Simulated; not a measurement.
Starting geometry of a relaxation of a model of amorphous Hf18O37Ag2, as a machine-learned potential (CHGNet) left it. It is a model cell: composition and starting density were chosen by hand, and all elements were melted together.

```yaml
crystal:
  lattice:
    - [9.07056, 0.00000, 0.00000]
    - [0.00000, 9.07056, 0.00000]
    - [0.00000, 0.00000, 9.07056]
  atoms:
    - { symbol: Hf, position: [0.77560, 0.61233, 0.51621] }
    - { symbol: Hf, position: [0.68891, 0.54047, 0.12815] }
    - { symbol: Hf, position: [0.42276, 0.84969, 0.67438] }
    - { symbol: Hf, position: [0.29675, 0.21478, 0.80915] }
    - { symbol: Hf, position: [0.49739, 0.86540, 0.32835] }
    - { symbol: Hf, position: [0.20494, 0.21170, 0.18566] }
    - { symbol: Hf, position: [0.51509, 0.46432, 0.73795] }
    - { symbol: Hf, position: [0.84727, 0.94135, 0.13078] }
    - { symbol: Hf, position: [0.85904, 0.70261, 0.85031] }
    - { symbol: Hf, position: [0.08640, 0.87408, 0.39933] }
    - { symbol: Hf, position: [0.19100, 0.91565, 0.97507] }
    - { symbol: Hf, position: [0.76081, 0.98131, 0.58759] }
    - { symbol: Hf, position: [0.55100, 0.24847, 0.43491] }
    - { symbol: Hf, position: [0.96270, 0.24916, 0.52743] }
    - { symbol: Hf, position: [0.90991, 0.26524, 0.89293] }
    - { symbol: Hf, position: [0.55594, 0.17142, 0.07881] }
    - { symbol: Hf, position: [0.33960, 0.59820, 0.02850] }
    - { symbol: Hf, position: [0.14850, 0.53135, 0.66929] }
    - { symbol: O, position: [0.20889, 0.75892, 0.13339] }
    - { symbol: O, position: [0.87018, 0.79040, 0.63860] }
    - { symbol: O, position: [0.97073, 0.90234, 0.93466] }
    - { symbol: O, position: [0.10550, 0.20557, 0.97224] }
    - { symbol: O, position: [0.06687, 0.63595, 0.83575] }
    - { symbol: O, position: [0.34808, 0.77765, 0.88453] }
    - { symbol: O, position: [0.83042, 0.16060, 0.71762] }
    - { symbol: O, position: [0.60555, 0.76273, 0.48408] }
    - { symbol: O, position: [0.34209, 0.08683, 0.02018] }
    - { symbol: O, position: [0.31227, 0.88202, 0.44671] }
    - { symbol: O, position: [0.25729, 0.42568, 0.14499] }
    - { symbol: O, position: [0.40495, 0.28575, 0.61427] }
    - { symbol: O, position: [0.93252, 0.46640, 0.59393] }
    - { symbol: O, position: [0.37319, 0.62265, 0.63818] }
    - { symbol: O, position: [0.61792, 0.97627, 0.17344] }
    - { symbol: O, position: [0.55320, 0.02888, 0.49828] }
    - { symbol: O, position: [0.76861, 0.18588, 0.43872] }
    - { symbol: O, position: [0.84291, 0.46192, 0.96994] }
    - { symbol: O, position: [0.01547, 0.02768, 0.53245] }
    - { symbol: O, position: [0.08714, 0.28250, 0.35394] }
    - { symbol: O, position: [0.49612, 0.66660, 0.20605] }
    - { symbol: O, position: [0.40273, 0.16452, 0.27836] }
    - { symbol: O, position: [0.81729, 0.55495, 0.30630] }
    - { symbol: O, position: [0.61858, 0.90881, 0.75053] }
    - { symbol: O, position: [0.69933, 0.59504, 0.73943] }
    - { symbol: O, position: [0.27171, 0.00325, 0.74876] }
    - { symbol: O, position: [0.77080, 0.74442, 0.05308] }
    - { symbol: O, position: [0.86195, 0.86941, 0.34106] }
    - { symbol: O, position: [0.53991, 0.53716, 0.95818] }
    - { symbol: O, position: [0.60554, 0.34149, 0.21033] }
    - { symbol: O, position: [0.10887, 0.66952, 0.48679] }
    - { symbol: O, position: [0.10561, 0.29911, 0.70654] }
    - { symbol: O, position: [0.29764, 0.45329, 0.84281] }
    - { symbol: O, position: [0.51879, 0.25845, 0.87545] }
    - { symbol: O, position: [0.61534, 0.44647, 0.52335] }
    - { symbol: O, position: [0.78901, 0.14752, 0.03707] }
    - { symbol: O, position: [0.08013, 0.00581, 0.19448] }
    - { symbol: Ag, position: [0.35019, 0.55224, 0.38929] }
    - { symbol: Ag, position: [0.05801, 0.53855, 0.25151] }
```

Method: PBE, scalar-relativistic without spin-orbit coupling (plane waves to 420 eV, PAW). Sampling: the zone centre alone; Fermi-Dirac width 0.02 eV; no spin polarisation. The cell may change its shape at fixed volume.

Bonds are counted up to Hf-Hf 3.34 Å, Hf-O 2.60 Å, Hf-Ag 3.27 Å, O-O 1.58 Å, O-Ag 2.53 Å, Ag-Ag 3.19 Å. Two cations that share two anions don't count as bonded, nor two that share one unless they lie closer than Hf-Hf 3.25 Å, Hf-Ag 3.18 Å, Ag-Ag 3.10 Å.

Problem. What does the relaxation do?

Solution. The energy falls by 5 meV/atom in 10 steps, and the largest force component goes from 0.43 to 0.014 eV/Å. The calculation finished and met its thresholds. Stress components of up to 0.3 GPa stay. Mean coordination at one set of cut-offs (metal atoms count anions alone where O, N, F or Cl are present): Hf 6.00 to 6.06, O 3.08 to 3.08, Ag 3.00 to 2.50.

Problem. How do the atoms move (Å, apart from the cell's own change and a common shift)?

Solution. 
| atom | dx | dy | dz |
|---|---|---|---|
| Ag57 | -0.08 | 0.04 | -0.20 |
| O34 | -0.10 | 0.03 | 0.16 |
| O46 | 0.08 | -0.13 | -0.07 |
| O38 | 0.09 | 0.04 | 0.10 |
| O29 | 0.11 | -0.02 | 0.07 |
| O42 | 0.02 | 0.03 | 0.12 |
| O30 | -0.07 | 0.07 | -0.04 |
| O26 | 0.04 | 0.10 | 0.02 |
| O35 | -0.03 | -0.09 | -0.02 |
| O40 | 0.03 | -0.10 | 0.02 |
| Hf12 | -0.05 | 0.01 | 0.08 |
| O25 | -0.08 | 0.05 | 0.03 |
| Ag56 | -0.04 | -0.08 | -0.03 |
| O41 | 0.00 | -0.08 | -0.03 |
| O50 | -0.06 | -0.02 | 0.05 |
| O22 | 0.04 | 0.03 | 0.06 |
| Hf16 | 0.05 | -0.02 | -0.05 |
| Hf6 | 0.02 | -0.01 | 0.07 |
| O37 | -0.05 | 0.00 | 0.04 |
| Hf15 | 0.05 | 0.04 | -0.02 |
| Hf18 | 0.01 | -0.04 | -0.04 |
| Hf10 | -0.01 | -0.02 | 0.05 |
| Hf14 | -0.05 | -0.02 | 0.00 |
| Hf3 | 0.04 | 0.04 | 0.01 |
| O55 | 0.04 | 0.02 | 0.02 |
| O23 | 0.00 | -0.01 | -0.05 |
| O52 | 0.01 | 0.03 | -0.04 |
| O33 | 0.05 | 0.00 | 0.02 |
| O48 | -0.04 | -0.01 | -0.03 |
| Hf1 | 0.04 | 0.01 | -0.03 |
| O54 | 0.05 | 0.01 | -0.01 |
| O53 | 0.02 | -0.01 | -0.04 |
| O49 | -0.04 | -0.03 | 0.00 |
| O47 | -0.01 | 0.04 | -0.02 |
| O43 | -0.01 | 0.00 | -0.05 |
| O36 | -0.02 | 0.02 | -0.03 |
| O27 | 0.04 | 0.00 | -0.01 |
| O32 | 0.01 | 0.03 | -0.03 |
| O39 | 0.00 | 0.04 | 0.02 |
| O28 | -0.01 | -0.03 | -0.01 |
| Hf7 | -0.01 | 0.02 | -0.03 |
| Hf13 | -0.02 | -0.02 | 0.01 |
| O51 | -0.02 | 0.01 | 0.01 |
| Hf8 | 0.02 | 0.00 | 0.00 |
| O19 | -0.02 | -0.01 | 0.00 |
| Hf4 | 0.00 | 0.01 | 0.02 |
| O31 | -0.01 | -0.02 | -0.01 |
| O44 | -0.02 | 0.01 | -0.01 |
| Hf9 | 0.01 | 0.00 | -0.02 |
| O24 | 0.01 | 0.02 | 0.00 |
| Hf2 | -0.02 | 0.00 | -0.01 |
| Hf5 | -0.01 | 0.01 | -0.01 |
| Hf17 | -0.01 | 0.01 | 0.00 |
| Hf11 | 0.01 | 0.01 | 0.01 |
| O20 | 0.00 | 0.01 | -0.01 |
| O45 | 0.01 | -0.01 | 0.01 |
| O21 | 0.01 | -0.01 | -0.01 |
